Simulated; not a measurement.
Surface dipole of Cl on the unreconstructed (111) surface of fcc Rh against coverage, at the site 'hollow Rh-Rh-Rh over Rh at depth 4.4 Å', the lowest in the largest cell among the sites where it stayed whole and in place in three cells or more (slabs this thin don't tell apart sites within some 0.05 eV). Each cell holds one Cl; the change of the work function counts from the clean slab in the same cell, the adsorption energy from ½ Cl2(g) (no zero-point or thermal terms).

These are PBE (plane waves to 420 eV, PAW) values and carry that method's errors.

Slabs of 4 planes (6.5 Å), the lower half held, dipole-corrected, Fermi-Dirac smearing 0.1 eV, no spin-orbit coupling.

| area an adsorbate A (Å²) | k-mesh | Δφ (eV) | E_ads (eV) | height (Å) | moment of the cell (μB) |
|---|---|---|---|---|---|
| 25.4 | 6x6 | -0.13 | -1.96 | 1.87 | no spin |
| 12.7 | 6x12 | -0.12 | -1.17 | 1.91 | no spin |
| 6.4 | 12x12 | -0.04 | 0.14 | 2.08 | no spin |

All shifts of the work function are under 0.15 eV, near what meshes and slab thickness leave open, so there is no dipole to tell from them.

Topping's model of dipoles that weaken each other is not fitted: it wants three cells n × n with a clear dipole that keeps its sign and shrinks with coverage.

Binding. From the thinnest to the densest layer E_ads moves by 2.10 eV: binding is weaker in the densest layer. The k-meshes are equally dense in all three cells, but the slabs are thin, which leaves some hundredths of an eV open.
